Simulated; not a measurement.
HgTe under a change: biaxial strain −0.86 %, plane normal [001], relaxed out of plane

The parent structure is HgTe in the zinc blende structure (space group F-43m, No. 216; a = 6.510 Å). Axes: x, y, z lie along the cube axes.

Now apply this change: biaxial strain −0.86 %, plane normal [001], relaxed out of plane (Cartesian); in-plane vectors clamped, the third vector and the atoms free.

Computed with plane-wave PAW DFT at the PBEsol level (unnamed code 420 eV), no spin-orbit coupling. Γ-centred 9×9×9 mesh, Fermi–Dirac width 0.05 eV.

| quantity | base | changed | shift |
|---|---|---|---|
| volume per atom | 34.48 Å³ | 34.30 Å³ | -0.18 Å³ |
| shortest interatomic distance | 2.819 Å | 2.814 Å | -0.005 Å |
| energy relative to the base (free energy F) | 0 meV/atom | +0.6 meV/atom | +0.6 meV/atom |
| pressure (mean of the normal stresses, compression positive) | 0.0 GPa | 0.2 GPa | +0.2 GPa |
| band gap | zero | zero | – |
| out-of-plane strain (rough) | – | +1.20 % | – |
| mean in-plane stress (compression positive) (rough) | – | +0.3 GPa | – |

Final structure (turned so that z lies along the plane normal):

```
HgTe
1.0
    4.56352     0.00000     0.00000
    0.00000     4.56352     0.00000
    2.28176    -2.28176     3.29390
Te Hg
1 1
Direct
  0.25000   0.25000   0.50000
  0.00000   0.00000   0.00000
```

The mesh was chosen for an insulator and is coarse for the gapless case. Without a gap, meshes like the base's 9×9×9 leave anisotropic stresses uncertain by several tenths of a GPa, and small strain energies with them. With Hg and Te present, leaving out spin-orbit coupling can change the band edges. Whether these cells are dynamically stable was not tested. The final runs are not spin-polarised. The zero gap of the unstrained crystal is a property of the material: zinc blende HgTe is a semimetal with inverted bands, which touch at Γ by symmetry.
